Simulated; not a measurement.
Consider this model of amorphous carbon (C₁₉₂).

```
CELL_PARAMETERS angstrom
     11.76426    -0.00261     0.07446
     -0.00262    11.90320     0.11870
      0.07448     0.11864    11.80815
ATOMIC_POSITIONS crystal
  C  0.97382 0.68135 0.61776
  C  0.10824 0.31573 0.23832
  C  0.17900 0.61529 0.90249
  C  0.37106 0.18203 0.54346
  C  0.74248 0.32085 0.69383
  C  0.43947 0.88696 0.43937
  C  0.11382 0.19731 0.84494
  C  0.54367 0.54684 0.20359
  C  0.57521 0.48602 0.00958
  C  0.30884 0.15067 0.81176
  C  0.84663 0.99099 0.70081
  C  0.69866 0.84583 0.15633
  C  0.50313 0.12191 0.39148
  C  0.43177 0.37506 0.75961
  C  0.95639 0.12093 0.23763
  C  0.26879 0.34219 0.63991
  C  0.08811 0.18203 0.08054
  C  0.22119 0.60498 0.17815
  C  0.15978 0.79113 0.26417
  C  0.52711 0.85030 0.26514
  C  0.35911 0.44860 0.91784
  C  0.25628 0.78706 0.08079
  C  0.39974 0.22780 0.10295
  C  0.76342 0.70035 0.32594
  C  0.81977 0.52900 0.41074
  C  0.59483 0.99593 0.64633
  C  0.37346 0.65303 0.62643
  C  0.16155 0.50041 0.90225
  C  0.42063 0.17266 0.99029
  C  0.50269 0.92862 0.34540
  C  0.03859 0.66414 0.71588
  C  0.41205 0.12417 0.75379
  C  0.32057 0.88504 0.79679
  C  0.10334 0.69153 0.97177
  C  0.63440 0.32073 0.74783
  C  0.36462 0.40670 0.44370
  C  0.88815 0.43660 0.43983
  C  0.99990 0.90850 0.15228
  C  0.40979 0.94636 0.53985
  C  0.13502 0.20384 0.97005
  C  0.75270 0.00967 0.34662
  C  0.36172 0.31605 0.54846
  C  0.19388 0.05786 0.43239
  C  0.69241 0.18153 0.23571
  C  0.87316 0.55365 0.19572
  C  0.75816 0.89901 0.04202
  C  0.05497 0.31923 0.67903
  C  0.01768 0.92683 0.27388
  C  0.36885 0.60460 0.04050
  C  0.74559 0.58524 0.49077
  C  0.85532 0.99275 0.01673
  C  0.06700 0.60866 0.32150
  C  0.13575 0.43118 0.24271
  C  0.29163 0.93652 0.58204
  C  0.47787 0.24296 0.18694
  C  0.73069 0.63522 0.81206
  C  0.56817 0.66510 0.18812
  C  0.55443 0.71350 0.57987
  C  0.75883 0.60221 0.61360
  C  0.28211 0.90581 0.91207
  C  0.24245 0.25133 0.98165
  C  0.58408 0.89697 0.16941
  C  0.46284 0.50858 0.29262
  C  0.01682 0.03961 0.52534
  C  0.75507 0.36735 0.20723
  C  0.79538 0.25736 0.24770
  C  0.00906 0.37479 0.86988
  C  0.80337 0.99607 0.59130
  C  0.20088 0.96184 0.50806
  C  0.31193 0.94352 0.19004
  C  0.56495 0.29681 0.48909
  C  0.56300 0.00751 0.00054
  C  0.79593 0.97318 0.81006
  C  0.43668 0.69707 0.35766
  C  0.30925 0.38479 0.74237
  C  0.26436 0.93381 0.70380
  C  0.50535 0.08354 0.81861
  C  0.50689 0.73506 0.26713
  C  0.35698 0.67365 0.75531
  C  0.60555 0.24460 0.18161
  C  0.32898 0.19999 0.91956
  C  0.55419 0.04062 0.33335
  C  0.73298 0.29815 0.94484
  C  0.05415 0.49310 0.29796
  C  0.11864 0.31509 0.49290
  C  0.95951 0.67026 0.81583
  C  0.80795 0.79237 0.99967
  C  0.87203 0.37349 0.54624
  C  0.98898 0.70400 0.92205
  C  0.39326 0.93170 0.10027
  C  0.41429 0.58280 0.37356
  C  0.08261 0.42687 0.46690
  C  0.74725 0.81555 0.28145
  C  0.80503 0.10496 0.01380
  C  0.28820 0.42179 0.10723
  C  0.64142 0.33442 0.86917
  C  0.64530 0.35859 0.16543
  C  0.75701 0.34198 0.57304
  C  0.05271 0.45572 0.94294
  C  0.85922 0.65078 0.65473
  C  0.01783 0.80581 0.08226
  C  0.06921 0.29398 0.79966
  C  0.23507 0.64354 0.78752
  C  0.34999 0.85072 0.00662
  C  0.71421 0.70787 0.01072
  C  0.51539 0.96038 0.10078
  C  0.27279 0.29114 0.09659
  C  0.52180 0.24125 0.38776
  C  0.95536 0.02889 0.30867
  C  0.42391 0.39987 0.33390
  C  0.97357 0.49940 0.02798
  C  0.31986 0.02774 0.26972
  C  0.00913 0.29496 0.32347
  C  0.56380 0.40554 0.91840
  C  0.05347 0.82909 0.46892
  C  0.88134 0.96962 0.89365
  C  0.13750 0.80903 0.01358
  C  0.98643 0.97226 0.83522
  C  0.28844 0.66562 0.10221
  C  0.12522 0.67391 0.22866
  C  0.23655 0.84449 0.19232
  C  0.45166 0.60188 0.70969
  C  0.68323 0.98024 0.84241
  C  0.15570 0.31364 0.61085
  C  0.10193 0.95698 0.84753
  C  0.55714 0.60055 0.95572
  C  0.67688 0.60678 0.70487
  C  0.08972 0.11284 0.44756
  C  0.22311 0.48602 0.18263
  C  0.66087 0.95645 0.95846
  C  0.04765 0.67858 0.11239
  C  0.35145 0.52422 0.46286
  C  0.18426 0.58046 0.58959
  C  0.35192 0.48653 0.03200
  C  0.68238 0.87117 0.48384
  C  0.05911 0.99483 0.64798
  C  0.56298 0.63360 0.67344
  C  0.29631 0.58052 0.55918
  C  0.45781 0.65843 0.97134
  C  0.09755 0.53290 0.50905
  C  0.82810 0.45328 0.15641
  C  0.58959 0.46378 0.12274
  C  0.75784 0.19165 0.98032
  C  0.41393 0.77370 0.44444
  C  0.67271 0.64557 0.91747
  C  0.42074 0.76923 0.92944
  C  0.52345 0.33903 0.69149
  C  0.92484 0.77419 0.99351
  C  0.67278 0.07462 0.29302
  C  0.65582 0.72551 0.11470
  C  0.88929 0.02358 0.50596
  C  0.99323 0.41449 0.37432
  C  0.38733 0.12885 0.43230
  C  0.93886 0.34140 0.64733
  C  0.72958 0.89100 0.37077
  C  0.85411 0.33249 0.74102
  C  0.07312 0.23394 0.42586
  C  0.26248 0.43693 0.84840
  C  0.45768 0.41313 0.86637
  C  0.41658 0.11607 0.63422
  C  0.96230 0.99932 0.08803
  C  0.15523 0.63528 0.69971
  C  0.05388 0.62691 0.43736
  C  0.19630 0.12553 0.78051
  C  0.07914 0.85123 0.34171
  C  0.87363 0.43059 0.04538
  C  0.96232 0.98803 0.71913
  C  0.86547 0.03029 0.39360
  C  0.89067 0.36566 0.85064
  C  0.96682 0.58364 0.11274
  C  0.59819 0.02433 0.76601
  C  0.38711 0.78124 0.81721
  C  0.16209 0.00645 0.73732
  C  0.15840 0.25221 0.15620
  C  0.82754 0.37529 0.95413
  C  0.02510 0.72219 0.50549
  C  0.67736 0.31726 0.49430
  C  0.00166 0.11130 0.12511
  C  0.90866 0.22963 0.27453
  C  0.64488 0.76101 0.50383
  C  0.50013 0.09222 0.94060
  C  0.49029 0.32359 0.57929
  C  0.29725 0.08594 0.36546
  C  0.16593 0.90462 0.93170
  C  0.48180 0.01610 0.60044
  C  0.68785 0.95752 0.57236
  C  0.08122 0.93102 0.53881
  C  0.70596 0.68236 0.43671
  C  0.84791 0.66059 0.77568
  C  0.46493 0.29506 0.29912
  C  0.43926 0.72842 0.55646
  C  0.82655 0.60038 0.30355
```

Computed with PBE-D3(BJ), scalar-relativistic without spin-orbit coupling (plane waves to 420 eV, PAW). Neutral PBE cell, which sets geometry, pressure and energy: sampling: a 2×2×2 Γ-centred mesh; Fermi-Dirac width 0.01 eV; collinear spin, started from moments on atoms. In the spin-polarised cell the level spacing at the Fermi energy can part levels of unlike spin.

It comes from a melt-quench run on a machine-learned potential (CHGNet), relaxed afterwards by DFT. The hot cell started wider than the set density and was brought back towards it in steps. It is the lowest in DFT energy of 4 quenches. It is a model cell: composition and starting density were chosen by hand, and all elements were melted together. The geometry includes D3(BJ) dispersion. Its density started from a set value of 2.36 and ended at 2.32 g/cm³. The quench (nominally 770 K/ps over its main leg) was far faster than any real one, so the model tends to hold more defects than a real film. A cell of this size samples the disorder only roughly. Volume and shape were free in the relaxation.

Task: Give the pressure, the energy against reference phases and the spacing of the highest filled and lowest empty levels.

Result: 
```json
{
 "Pressure on a 2×2×2 Γ-centred mesh": "0.00 GPa",
 "Largest force and stress component on that mesh (the relaxation ran on one k-point at (1/4, 1/4, 1/4))": "0.19 eV/Å and 0.1 GPa",
 "Energy relative to graphite (lowest mix at this level among the phases computed, not always the ambient ones)": "0.639 eV/atom",
 "Level spacing at the Fermi energy on a 2×2×2 Γ-centred mesh (PBE)": "within the smearing (under twice its width)",
 "net_moment": "2.21 μB (unpaired spins of both signs, a broken-symmetry state)"
}
```

The levels at the Fermi energy are partly filled. A closed spacing in one fast-quenched cell at PBE doesn't show the material to be a metal.

Neighbours within C-C 1.80 Å count as bonded.

A PBE run started with 1 μB on atoms that lack a bond or may hold spare charge kept moments and lay lower, so the cell was relaxed again with them.
